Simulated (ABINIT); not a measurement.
# A short convergence ladder for In (I4/mmm, 1 atom in the cell)

```yaml
crystal:
  lattice:
    - [-1.62987, 1.62987, 2.48243]
    - [1.62987, -1.62987, 2.48243]
    - [1.62987, 1.62987, -2.48243]
  atoms:
    - { symbol: In, position: [0.00000, 0.00000, 0.00000] }
```

Base method: PBE, norm-conserving pseudopotentials (PseudoDojo nc-sr-05 PBE standard) (plane waves; ABINIT).

Base settings: pseudos = [In.upf]; ecut = 70 Ry; occopt = 3; tsmear = 0.1 eV; ngkpt = 7 7 7; nshiftk = 1; shiftk = 0 0 0; potentials = PseudoDojo nc-sr-05 PBE standard; nband = 12; kptopt = 1.

The count of work is k-points × plane waves × bands × iterations; it is no time. Core times come from one kind of shared machine, to one figure; runs under 30 s give none.

**The size of a vacancy's supercell**

On In (I4/mmm, 2 atoms in the cell), and larger cells.

Steps: 2 x 1 x 1 supercell, one In atom taken out, nothing relaxed; 2 x 2 x 1 supercell, one In atom taken out, nothing relaxed; and so on, with the mesh thinned only roughly in proportion (4 7 7, then 4 4 7, then 4 4 4). The perfect crystal's energy per atom itself shifts between these meshes, and over several atoms that shift is comparable with the changes below, so they mix cell size with k-mesh error.

Only quantities that move along the ladder and can be compared are tabulated.

| atoms | unrelaxed vacancy energy (eV) | count of work / last | core time / last (rough) |
|---|---|---|---|
| 2 | 0.424 | 0.41 | 0.2 |
| 4 | 0.506 | 0.69 | 0.5 |
| 8 | 0.419 | 1.0 | 1 |

Smallest size that holds the unrelaxed vacancy energy within 0.05 eV: not settled: the last two steps still differ by 0.087 eV, over half the tolerance, and part of that may come from the k-mesh, so the ladder does not show it.

On the base run: the starting cell has typed, rounded lattice constants, without a prior relaxation at this level. Its lattice was rescaled by up to half a per cent.
